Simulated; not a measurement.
**SiH3 on the 1x1 (10-10) surface of wurtzite ZnO (cut with top plane O + Zn), one in a 2x1 cell, started at the site 'top Zn'**

Host crystal: wurtzite ZnO, with a band gap (PBE, scalar-relativistic without spin-orbit coupling).

Computed with r2SCAN, at the PBE geometry (plane waves to 500 eV, PAW).

Model: 36-atom slab, 9.4 Å thick at the start under the adsorbate (thin: gaps and levels are the slab's own), 3x4x1 mesh, Fermi-Dirac 0.01 eV, dipole correction, single point; no symmetry held, on the structure that PBE left; spin-polarised, no spin-orbit, no U, no dispersion correction. The starting moment vanished: the cell has an odd number of electrons, and the unpaired one is spread over a partly filled band, which this mesh samples coarsely. The program's check for a lower electronic state was not made. At the end it is bonded to O. In PBE this state lies 0.05 eV over the lowest of the starts that converged ('top Zn #2').

The adsorption energy against SiH4(g) − ½ H2(g) at the same level comes out as -441 meV, the change of the step from the bottom to the top vacuum level, against the clean slab is -1.37 eV and the height of the binding atom over the mean of the host atoms within 0.3 Å of the top one is 1.720 Å. The magnetic moment of the cell is 0.00 μB and the nearest host atoms of the binding atom is O at 1.70 Å, Zn at 3.10 Å, Zn at 3.29 Å. The note is in the relaxation the adsorbate left its starting site by 2.1 Å and the cost is very roughly 11 core-minutes.

A negative adsorption energy means that the adsorbate is more stable on the surface than in its reference.
